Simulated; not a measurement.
Input for PbTiO3/KNbO3 cubic perovskite (001) superlattice K3Nb4Pb5Ti4O24 on SrTiO3, with like interfaces (PbTiO3 and KNbO3 held in this type, which need not be the stable form; untilted and non-polar, as the cell's symmetry holds it, where a distortion can lie lower):

Input:
```yaml
crystal:
  lattice:
    - [3.936474429, 0.0, 0.0]
    - [0.0, 3.936474429, 0.0]
    - [0.0, 0.0, 32.434451173]
  atoms:
    - { symbol: Pb, position: [0.0, 0.0, 0.0] }
    - { symbol: O, position: [0.5, 0.5, 0.0] }
    - { symbol: Ti, position: [0.5, 0.5, 0.061469] }
    - { symbol: O, position: [0.5, 0.0, 0.061469] }
    - { symbol: O, position: [0.0, 0.5, 0.061469] }
    - { symbol: Pb, position: [0.0, 0.0, 0.1229381] }
    - { symbol: O, position: [0.5, 0.5, 0.1229381] }
    - { symbol: Ti, position: [0.5, 0.5, 0.1844071] }
    - { symbol: O, position: [0.5, 0.0, 0.1844071] }
    - { symbol: O, position: [0.0, 0.5, 0.1844071] }
    - { symbol: Pb, position: [0.0, 0.0, 0.2458761] }
    - { symbol: O, position: [0.5, 0.5, 0.2458761] }
    - { symbol: Ti, position: [0.5, 0.5, 0.3073452] }
    - { symbol: O, position: [0.5, 0.0, 0.3073452] }
    - { symbol: O, position: [0.0, 0.5, 0.3073452] }
    - { symbol: Pb, position: [0.0, 0.0, 0.3688142] }
    - { symbol: O, position: [0.5, 0.5, 0.3688142] }
    - { symbol: Ti, position: [0.5, 0.5, 0.4302832] }
    - { symbol: O, position: [0.5, 0.0, 0.4302832] }
    - { symbol: O, position: [0.0, 0.5, 0.4302832] }
    - { symbol: Pb, position: [0.0, 0.0, 0.4917523] }
    - { symbol: O, position: [0.5, 0.5, 0.4917523] }
    - { symbol: Nb, position: [0.5, 0.5, 0.5543996] }
    - { symbol: O, position: [0.5, 0.0, 0.5543996] }
    - { symbol: O, position: [0.0, 0.5, 0.5543996] }
    - { symbol: K, position: [0.0, 0.0, 0.6182251] }
    - { symbol: O, position: [0.5, 0.5, 0.6182251] }
    - { symbol: Nb, position: [0.5, 0.5, 0.6820506] }
    - { symbol: O, position: [0.5, 0.0, 0.6820506] }
    - { symbol: O, position: [0.0, 0.5, 0.6820506] }
    - { symbol: K, position: [0.0, 0.0, 0.7458761] }
    - { symbol: O, position: [0.5, 0.5, 0.7458761] }
    - { symbol: Nb, position: [0.5, 0.5, 0.8097017] }
    - { symbol: O, position: [0.5, 0.0, 0.8097017] }
    - { symbol: O, position: [0.0, 0.5, 0.8097017] }
    - { symbol: K, position: [0.0, 0.0, 0.8735272] }
    - { symbol: O, position: [0.5, 0.5, 0.8735272] }
    - { symbol: Nb, position: [0.5, 0.5, 0.9373527] }
    - { symbol: O, position: [0.5, 0.0, 0.9373527] }
    - { symbol: O, position: [0.0, 0.5, 0.9373527] }
basis:
  ecutwfc: 420
  ecutrho_ratio: 4
  xc_grid: 2
kpoints:
  mp_grid: { grid: [9, 9, 1] }
hamiltonian:
  xc: pbe
  dispersion: none
  pseudopotentials: { kind: paw }
scf:
  n_extra_bands: 45
  occupations: { method: fermi_dirac, width: 0.05 }
output:
  forces: true
  stress: true
  eigenstates:
    kpoints:
      - [0, 0, 0]
      - [0, 0, 0.5]
      - [0.5, 0.5, 0]
      - [0.5, 0, 0]
      - [0, 0.5, 0]
    e_range: [-4.0, 6.0]
    localisation: true
relax:
  f_tol: 0.02
  max_steps: 60
  cell: { fix: [a, b, angles], stress_tol: 0.08 }
```

The numbers are results of PBE (plane waves to 420 eV, PAW), not measurements. Scalar-relativistic, without spin–orbit coupling; the runs are not spin-polarised. Its k-point mesh 9×9×1, Fermi–Dirac width 0.05 eV.

**Question.** Write the closing report of this run, without the band table and long remarks, to eight decimals at most.

**Answer.** 
```
SCF converged after 9 iterations
Free energy (F): -106005.707741 eV
Harris-Foulkes:  -106005.707741 eV  (|F-HF|=5.09e-10)
Internal energy: -106005.662821 eV  (E = F + TS)
E sigma→0 (E₀):  -106005.685281 eV
Entropy (-TS):   -0.044920 eV (-1.123 meV/atom)
Fermi energy:    11.923405 eV
--- Per-component energies (eV) ---
  E_band       = -1398.872816
  E_kinetic    = 9079.497098
  E_local      = -23279.905491  (includes V_loc(G=0)·N_el)
  E_nonlocal   = 3408.164115
  E_hartree    = 8922.881510
  E_xc         = -4395.257087
  E_vxc        = -4784.774491  (∫ρ·V_xc dr)
  E_paw        = -74611.304028  (= ΣΔE_a)
  E_vpaw       = -3667.677510  (= ΣTr[D̂ρ^β])
  E_aug_tail   = 0.059100  (compensation charges beyond the density's cutoff)
  E_ewald      = -25129.798040
  E_smearing   = -0.044920  (= −TS)
  E_closure    = 0.000000  (closes the sum)
  Σ components = -106005.707741   (vs F -106005.707741, Δ=0.00e0)
--- Forces (eV/Å), atoms counted from 1 ---
  atom   1  Pb     0.00000000     0.00000000    -0.00238035
  atom   2  O      0.00000000     0.00000000    -0.00187220
  atom   3  Ti    0.00000000     0.00000000     0.00205168
  atom   4  O      0.00000000     0.00000000    -0.00335750
  atom   5  O     0.00000000     0.00000000    -0.00335750
  atom   6  Pb    0.00000000     0.00000000     0.00546216
  atom   7  O      0.00000000     0.00000000     0.01531411
  atom   8  Ti    0.00000000    0.00000000    -0.01986802
  atom   9  O      0.00000000     0.00000000    -0.00430835
  atom  10  O     0.00000000     0.00000000    -0.00430835
  atom  11  Pb     0.00000000     0.00000000     0.00000000
  atom  12  O     0.00000000    0.00000000     0.00000000
  atom  13  Ti    0.00000000     0.00000000     0.01986802
  atom  14  O     0.00000000    0.00000000     0.00430835
  atom  15  O     0.00000000     0.00000000     0.00430835
  atom  16  Pb    0.00000000     0.00000000    -0.00546216
  atom  17  O      0.00000000     0.00000000    -0.01531411
  atom  18  Ti    0.00000000     0.00000000    -0.00205168
  atom  19  O      0.00000000     0.00000000     0.00335750
  atom  20  O     0.00000000     0.00000000     0.00335750
  atom  21  Pb     0.00000000     0.00000000     0.00238035
  atom  22  O      0.00000000     0.00000000     0.00187220
  atom  23  Nb    0.00000000     0.00000000     0.01262260
  atom  24  O      0.00000000     0.00000000     0.00351572
  atom  25  O      0.00000000     0.00000000     0.00351572
  atom  26  K      0.00000000     0.00000000    -0.00533034
  atom  27  O      0.00000000     0.00000000    -0.01519128
  atom  28  Nb     0.00000000     0.00000000    -0.00065326
  atom  29  O      0.00000000     0.00000000     0.00009162
  atom  30  O      0.00000000     0.00000000     0.00009162
  atom  31  K      0.00000000     0.00000000     0.00000000
  atom  32  O     0.00000000     0.00000000     0.00000000
  atom  33  Nb     0.00000000     0.00000000     0.00065326
  atom  34  O      0.00000000     0.00000000    -0.00009162
  atom  35  O      0.00000000     0.00000000    -0.00009162
  atom  36  K      0.00000000     0.00000000     0.00533034
  atom  37  O      0.00000000     0.00000000     0.01519128
  atom  38  Nb    0.00000000     0.00000000    -0.01262260
  atom  39  O      0.00000000     0.00000000    -0.00351572
  atom  40  O      0.00000000     0.00000000    -0.00351572
  max |Σ_I F_I| component: 1.30e-17 eV/Å
--- Stress (GPa, compression-positive) ---
        6.670822       0.000000       0.000000
        0.000000       6.670822       0.000000
        0.000000       0.000000       0.013227
  P = ⅓ Tr σ = 4.4516 GPa (44.516 kbar)
--- Relaxed structure (9 steps of the walk, 9 accepted, 1 SCFs on fresh bases) ---
  F+E_penalty+E_count = -106005.70774085 eV   max|allowed force component| = 1.987e-2 eV/Å   (the final SCF, on the basis selected at the relaxed cell)
  cell:  # Å, volume = 502.8647 Å³
    - [3.93647443, 0.0, 0.0]
    - [0.0, 3.93647443, 0.0]
    - [0.0, 0.0, 32.45160923]
  atoms:
    - { symbol: Pb, position: [0.0, 0.0, 0.00279379] }
    - { symbol: O, position: [0.50000000, 0.50000000, -0.00054988] }
    - { symbol: Ti, position: [0.50000000, 0.50000000, 0.06095568] }
    - { symbol: O, position: [0.50000000, 0.0, 0.06068245] }
    - { symbol: O, position: [0.0, 0.50000000, 0.06068245] }
    - { symbol: Pb, position: [0.0, 0.0, 0.12394513] }
    - { symbol: O, position: [0.50000000, 0.50000000, 0.12261599] }
    - { symbol: Ti, position: [0.50000000, 0.50000000, 0.18436463] }
    - { symbol: O, position: [0.50000000, 0.0, 0.18419953] }
    - { symbol: O, position: [0.0, 0.50000000, 0.18419953] }
    - { symbol: Pb, position: [0.0, 0.0, 0.24587614] }
    - { symbol: O, position: [0.50000000, 0.50000000, 0.24587614] }
    - { symbol: Ti, position: [0.50000000, 0.50000000, 0.30738765] }
    - { symbol: O, position: [0.50000000, 0.0, 0.30755274] }
    - { symbol: O, position: [0.0, 0.50000000, 0.30755274] }
    - { symbol: Pb, position: [0.0, 0.0, 0.36780715] }
    - { symbol: O, position: [0.50000000, 0.50000000, 0.36913628] }
    - { symbol: Ti, position: [0.50000000, 0.50000000, 0.43079659] }
    - { symbol: O, position: [0.50000000, 0.0, 0.43106983] }
    - { symbol: O, position: [0.0, 0.50000000, 0.43106983] }
    - { symbol: Pb, position: [0.0, 0.0, 0.48895848] }
    - { symbol: O, position: [0.50000000, 0.50000000, 0.49230216] }
    - { symbol: Nb, position: [0.50000000, 0.50000000, 0.55861065] }
    - { symbol: O, position: [0.50000000, 0.0, 0.55449573] }
    - { symbol: O, position: [0.0, 0.50000000, 0.55449573] }
    - { symbol: K, position: [0.0, 0.0, 0.62067088] }
    - { symbol: O, position: [0.50000000, 0.50000000, 0.61805915] }
    - { symbol: Nb, position: [0.50000000, 0.50000000, 0.68405931] }
    - { symbol: O, position: [0.50000000, 0.0, 0.68243128] }
    - { symbol: O, position: [0.0, 0.50000000, 0.68243128] }
    - { symbol: K, position: [0.0, 0.0, 0.74587614] }
    - { symbol: O, position: [0.50000000, 0.50000000, 0.74587614] }
    - { symbol: Nb, position: [0.50000000, 0.50000000, 0.80769296] }
    - { symbol: O, position: [0.50000000, 0.0, 0.80932100] }
    - { symbol: O, position: [0.0, 0.50000000, 0.80932100] }
    - { symbol: K, position: [0.0, 0.0, 0.87108140] }
    - { symbol: O, position: [0.50000000, 0.50000000, 0.87369312] }
    - { symbol: Nb, position: [0.50000000, 0.50000000, 0.93314162] }
    - { symbol: O, position: [0.50000000, 0.0, 0.93725654] }
    - { symbol: O, position: [0.0, 0.50000000, 0.93725654] }
```

Cost: around 13 core-minutes (rough).
